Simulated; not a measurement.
Gap of an H-capped wurtzite CdSe nanowire along [0001], 12 atoms a period besides the caps at several levels, all on one geometry.

Levels: PBE (plane waves to 420 eV, PAW); the program with PBE with spin-orbit coupling; r2SCAN (plane waves to 500 eV, PAW). Unmarked values and the geometry are of the first. Mesh 1×1×6. No spin polarisation. It repeats along c; a and b span vacuum. An idealised model, cut from the bulk lattice. Symmetry and one short period hold its shape; lower forms weren't sought. Values not marked SOC lack spin–orbit coupling.

```csv
level,gap (eV)
PBE,3.43
PBE+SOC,(withheld)
r2SCAN,3.95
```

Q: Some entries are withheld; supply them.

A: 
- PBE+SOC, gap (eV): 3.38
